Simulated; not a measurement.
```xyz
56
Lattice="28.0000 0.0000 0.0000 0.0000 28.0000 0.0000 0.0000 0.0000 4.2280" Properties=species:S:1:pos:R:3 pbc="T T T"
P     23.1676    14.0000     0.3730
P     22.9372    16.0392     1.7393
P     20.8931    15.5732     2.4201
P     21.0702    14.0000     3.9221
P     22.2596    17.9764     0.3730
P     21.1658    19.7133     1.7385
P     19.5262    18.4070     2.4198
P     20.3694    17.0673     3.9220
P     19.7133    21.1658     0.3754
P     17.9764    22.2596     1.7410
P     17.0673    20.3694     2.4200
P     18.4070    19.5262     3.9222
P     16.0392    22.9372     0.3747
P     14.0000    23.1676     1.7410
P     14.0000    21.0702     2.4198
P     15.5732    20.8931     3.9219
P     11.9608    22.9372     0.3747
P     10.0236    22.2596     1.7410
P     10.9327    20.3694     2.4200
P     12.4268    20.8931     3.9219
P      8.2867    21.1658     0.3754
P      6.8342    19.7133     1.7385
P      8.4738    18.4070     2.4198
P      9.5930    19.5262     3.9222
P      5.7404    17.9764     0.3730
P      5.0628    16.0392     1.7393
P      7.1069    15.5732     2.4201
P      7.6306    17.0673     3.9220
P      4.8324    14.0000     0.3730
P      5.0628    11.9608     1.7393
P      7.1069    12.4268     2.4201
P      6.9298    14.0000     3.9221
P      5.7404    10.0236     0.3730
P      6.8342     8.2867     1.7385
P      8.4738     9.5930     2.4198
P      7.6306    10.9327     3.9220
P      8.2867     6.8342     0.3754
P     10.0236     5.7404     1.7410
P     10.9327     7.6306     2.4200
P      9.5930     8.4738     3.9222
P     11.9608     5.0628     0.3747
P     14.0000     4.8324     1.7410
P     14.0000     6.9298     2.4198
P     12.4268     7.1069     3.9219
P     16.0392     5.0628     0.3747
P     17.9764     5.7404     1.7410
P     17.0673     7.6306     2.4200
P     15.5732     7.1069     3.9219
P     19.7133     6.8342     0.3754
P     21.1658     8.2867     1.7385
P     19.5262     9.5930     2.4198
P     18.4070     8.4738     3.9222
P     22.2596    10.0236     0.3730
P     22.9372    11.9608     1.7393
P     20.8931    12.4268     2.4201
P     20.3694    10.9327     3.9220
```

Method: PBE (plane waves to 420 eV, PAW). Mesh 1×1×8. No spin polarisation. One-dimensional cell, tube axes 28 Å apart. A hypothetical model, rolled from the flat black phosphorus sheet. Symmetry and one short period hold its shape; lower forms weren't sought.

**Question.** Tabulate the two highest filled and two lowest empty levels along the axis, from the valence top.

**Answer.** 
```json
[
 {"k (2π/c)": "0.000", "v2 (eV)": "-0.18", "v1 (eV)": "-0.18", "c1 (eV)": "0.71", "c2 (eV)": "0.86"},
 {"k (2π/c)": "0.042", "v2 (eV)": "-0.20", "v1 (eV)": "-0.20", "c1 (eV)": "0.70", "c2 (eV)": "0.84"},
 {"k (2π/c)": "0.083", "v2 (eV)": "-0.26", "v1 (eV)": "-0.26", "c1 (eV)": "0.70", "c2 (eV)": "0.80"},
 {"k (2π/c)": "0.125", "v2 (eV)": "-0.34", "v1 (eV)": "-0.34", "c1 (eV)": "0.68", "c2 (eV)": "0.75"},
 {"k (2π/c)": "0.167", "v2 (eV)": "-0.38", "v1 (eV)": "-0.38", "c1 (eV)": "0.63", "c2 (eV)": "0.67"},
 {"k (2π/c)": "0.208", "v2 (eV)": "-0.33", "v1 (eV)": "-0.33", "c1 (eV)": "0.53", "c2 (eV)": "0.56"},
 {"k (2π/c)": "0.250", "v2 (eV)": "-0.24", "v1 (eV)": "-0.21", "c1 (eV)": "0.39", "c2 (eV)": "0.44"},
 {"k (2π/c)": "0.292", "v2 (eV)": "-0.14", "v1 (eV)": "-0.06", "c1 (eV)": "0.20", "c2 (eV)": "0.34"},
 {"k (2π/c)": "0.333", "v2 (eV)": "-0.13", "v1 (eV)": "-0.07", "c1 (eV)": "0.16", "c2 (eV)": "0.30"},
 {"k (2π/c)": "0.375", "v2 (eV)": "-0.24", "v1 (eV)": "-0.24", "c1 (eV)": "0.32", "c2 (eV)": "0.37"},
 {"k (2π/c)": "0.417", "v2 (eV)": "-0.40", "v1 (eV)": "-0.40", "c1 (eV)": "0.46", "c2 (eV)": "0.46"},
 {"k (2π/c)": "0.458", "v2 (eV)": "-0.56", "v1 (eV)": "-0.56", "c1 (eV)": "0.53", "c2 (eV)": "0.53"},
 {"k (2π/c)": "0.500", "v2 (eV)": "-0.64", "v1 (eV)": "-0.64", "c1 (eV)": "0.56", "c2 (eV)": "0.56"}
]
```
